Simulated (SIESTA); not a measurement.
A self-consistent single point of BeI₂ (Ibam, 6 atoms in the cell) with SIESTA.

Level of theory: SIESTA with LDA PW92, numerical atomic orbitals DZP, PseudoDojo LDA standard norm-conserving potentials (rewritten from UPF to PSML).

The change in words: lattice scaled by 0.97; MeshCutoff: 350 Ry → 210 Ry. Reference geometry:
```xyz
6
Lattice="-3.0125 5.6580 3.0175 3.0125 -5.6580 3.0175 3.0125 5.6580 -3.0175" Properties=species:S:1:pos:R:3 pbc="T T T"
I      1.3334     1.3365     0.0000
I      1.6791     4.3215     3.0175
I      1.3334    -1.3365     3.0175
I      1.6791     6.9945     0.0000
Be     0.0000     0.0000     1.5088
Be     0.0000     0.0000     4.5263
```

Reference input (self-consistent single point, DFT, LDA PW92, numerical atomic orbitals DZP, PseudoDojo LDA standard norm-conserving potentials (rewritten from UPF to PSML)): XC.functional = LDA; XC.authors = PW92; potentials = PseudoDojo LDA standard; PAO.BasisSize = DZP; PAO.EnergyShift = 0.01 Ry; MeshCutoff = 350 Ry; kgrid.MonkhorstPack = 4 4 4; OccupationFunction = MP; OccupationMPOrder = 1; ElectronicTemperature = 2320.9 K; PAO.Polarization.NonPerturbative = true; MaxSCFIterations = 150. This run's input differs from it in these lines:

```diff
@@ -12,5 +12,5 @@
 %block LatticeVectors
-    -5.692799950   10.692070413    5.702248581
-     5.692799950  -10.692070413    5.702248581
-     5.692799950   10.692070413   -5.702248581
+    -5.522015952   10.371308301    5.531181124
+     5.522015952  -10.371308301    5.531181124
+     5.522015952   10.371308301   -5.531181124
 %endblock LatticeVectors
@@ -31,3 +31,3 @@
 PAO.Polarization.NonPerturbative true
-MeshCutoff                   350 Ry
+MeshCutoff                   210 Ry
 %block kgrid.MonkhorstPack
```

The program printed (abridged):

```
        iscf     Eharris(eV)        E_KS(eV)     FreeEng(eV)     dDmax    Ef(eV) dHmax(eV)
   scf:    1    -2142.326838    -2163.973098    -2163.972880  1.461684 -2.882537 10.071505
   scf:    2    -2168.354225    -2166.301567    -2166.289311  0.098656 -5.791513  7.246228
   scf:    3    -2169.368552    -2168.452701    -2168.452701  0.168132 -4.649732  1.149404
   scf:    4    -2168.491769    -2168.475159    -2168.475159  0.014439 -4.528534  0.582778
   scf:    5    -2168.501515    -2168.491358    -2168.491358  0.010858 -4.410895  0.258669
   scf:    6    -2168.491517    -2168.491472    -2168.491472  0.001271 -4.390509  0.222251
   scf:    7    -2168.492741    -2168.492197    -2168.492197  0.002286 -4.356211  0.099778
   scf:    8    -2168.492431    -2168.492372    -2168.492372  0.001892 -4.333274  0.007399
   scf:    9    -2168.492388    -2168.492381    -2168.492381  0.000495 -4.328938  0.000941
   scf:   10    -2168.492382    -2168.492382    -2168.492382  0.000028 -4.328891  0.000519
SCF Convergence by DM+H criterion
max |DM_out - DM_in|         :     0.0000282456
max |H_out - H_in|      (eV) :     0.0005186614
SCF cycle converged after 10 iterations

Using DM_out to compute the final energy and forces

siesta: E_KS(eV) =            -2168.4924

siesta: E_KS - E_eggbox =     -2168.4924

siesta: Atomic forces (eV/Ang):
     1    0.407615    0.445445    0.000668
     2   -0.407615   -0.445445   -0.000668
     3    0.406037   -0.444769   -0.000191
     4   -0.406037    0.444769    0.000191
     5    0.000195    0.000188    0.000036
     6   -0.000195   -0.000188   -0.000036
   Tot    0.000000    0.000000    0.000000
   Max    0.445445
   Res    0.284264    sqrt( Sum f_i^2 / 3N )
   Max    0.445445    constrained

   [... lines left out ...]
siesta: FreeEng =     -2168.492382
   [... lines left out ...]
siesta:     0.000141    0.000003   -0.000013
siesta:     0.000003    0.001339    0.000001
siesta:    -0.000013    0.000001   -0.002541

siesta: Cell volume =        187.764062 Ang**3

siesta: Pressure (static):
siesta:                Solid            Molecule  Units
siesta:           0.00000385         -0.00003538  Ry/Bohr**3
siesta:           0.00035389         -0.00324820  eV/Ang**3
siesta:           0.56699388         -5.20419006  kBar
```

The run converged in 10 iterations. Against the reference run the free energy falls by 28.9 meV/atom, the pressure goes from -2.92 to 0.06 GPa, the largest force goes from 0.161 to 0.604 eV/Å and the gap on the mesh goes from 3.901 to 3.720 eV.

The starting cell comes from a database of published, mostly measured structures (it also holds non-ambient and calculated ones), without a prior relaxation at this level. For this run, on top of that: lattice scaled by 0.97. Spin-orbit coupling is off. Values carry the incompleteness of an atom-centred basis.
